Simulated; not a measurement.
C interstitial in diamond: one set of geometries, relaxed with PBE, evaluated (PAW, plane waves to 420 eV, 500 eV under r2SCAN) with PBE, r2SCAN.

Set-up: 64-site cell; 2×2×2 shifted k-points; start: void with 4C nearest, relaxed to a split interstitial; the neutral state is a broken-symmetry one, with opposite atomic moments that sum to zero, and the charge states +1 and −1 have a total moment of 1 μB; charged states image-corrected; not converged in cell size.

| quantity | PBE | r2SCAN |
|---|---|---|
| host gap (eV) | 4.13 | … |
| ε(+1/0) above the VBM (eV) | 0.85 | … |
| ε(0/−1) above the VBM (eV) | 3.41 | … |
| largest moment on one atom at charge +1 (μB) | 0.13 | … |
| neutral formation energy against graphite (eV) | 11.64 | … |
| largest moment on one atom at charge 0 (μB) | 0.25 | … |
| largest moment on one atom at charge −1 (μB) | 0.12 | … |

Q: Given the lower rungs, what does r2SCAN give?

A: 
- host gap (eV), r2SCAN: 4.34
- ε(+1/0) above the VBM (eV), r2SCAN: 0.66
- ε(0/−1) above the VBM (eV), r2SCAN: 3.86
- largest moment on one atom at charge +1 (μB), r2SCAN: 0.14
- neutral formation energy against graphite (eV), r2SCAN: 11.53
- largest moment on one atom at charge 0 (μB), r2SCAN: 0.28
- largest moment on one atom at charge −1 (μB), r2SCAN: 0.23

The program is a code for electronic structure.
